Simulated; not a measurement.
The complex W vacancy + Ti on the W site in bcc W (the W site; W 2.76 Å away) and its isolated parts, neutral cells.

Level of theory: PBE, PAW (plane waves to 420 eV). Details: 54-site cell; 4×4×4 shifted k-points; no spin–orbit coupling; no Hubbard U; energies good to tenths of an eV; the relaxation kept the symmetry of the starting site.

```
defect                        charge  E_f, elements as references (eV)
----------------------------  ------  --------------------------------
W vacancy                          0                              3.11
Ti on the W site                   0                             -0.84
W vacancy + Ti on the W site       0                              2.45
```

Binding energy, the parts less the complex: 3.11 + -0.84 − (2.45) = -0.18 eV, within the error of this cell, so no clear binding.
